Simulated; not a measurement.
## Hypothetical R-3 C: pressure series

Start from C (space group R-3, No. 148; a = 6.3567 Å, c = 3.8730 Å (hexagonal axes); a hypothetical phase, not in the database extracts checked).

Cell and atoms are relaxed at each pressure.

Method: PBE (plane waves to 420 eV, PAW, without spin-orbit coupling).

| pressure (GPa) | volume per atom (Å³/atom) |
|---|---|
| -2 | 5.679 |
| -1 | 5.663 |
| 0 | 5.647 |
| 0.3 | ? |
| 0.7 | 5.636 |
| 1.5 | 5.624 |
| 5 | 5.572 |
| 7.5 | 5.536 |
| 10 | 5.502 |

Fit the third-order Birch–Murnaghan form P(V) = (3B₀/2)[(V₀/V)^(7/3) − (V₀/V)^(5/3)]·[1 + (3/4)(B₀′ − 4)((V₀/V)^(2/3) − 1)] (squares taken in P) to the rows shown and predict the withheld row.

Least squares on the printed values gives V₀ = 5.647 Å³/atom, B₀ = 360 GPa, B₀′ = 4.9; this predicts 5.642 Å³/atom, and the run gives 5.643 Å³/atom, in agreement.

Load acts through the strain it causes; cell and atoms are relaxed under it. No phonon test of stability was made. No other phases were tried under pressure.

The program is a code for electronic structure.
